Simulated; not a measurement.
System: LiAlO2 (R-3m, No. 166, 4 atoms in the cell; start mp-8001; a measured phase of this formula has another space group). Method: r²SCAN+rVV10 (PAW).

Settings: plane-wave cutoff 560 eV, 14×14×14 k mesh, Fermi–Dirac smearing 0.01 eV, scalar-relativistic PAW data made under PBE.

Cell (relaxed at this level):

```
CELL_PARAMETERS angstrom
      1.39551     0.80570     4.69958
     -1.39551     0.80570     4.69958
      0.00000    -1.61140     4.69958
ATOMIC_POSITIONS crystal
  Li 0.00000 0.00000 0.00000
  Al 0.50000 0.50000 0.50000
  O  0.23877 0.23877 0.23877
  O  0.76123 0.76123 0.76123
```

Problem. Predict the band gap.

Solution. 
- band gap = 7.52 eV (on the SCF k mesh)

Note: the relaxation could not lower the start's symmetry, so the cell can be a saddle point above a distorted one.

A start named mp-… is a Materials Project structure, which need not be a measured phase.
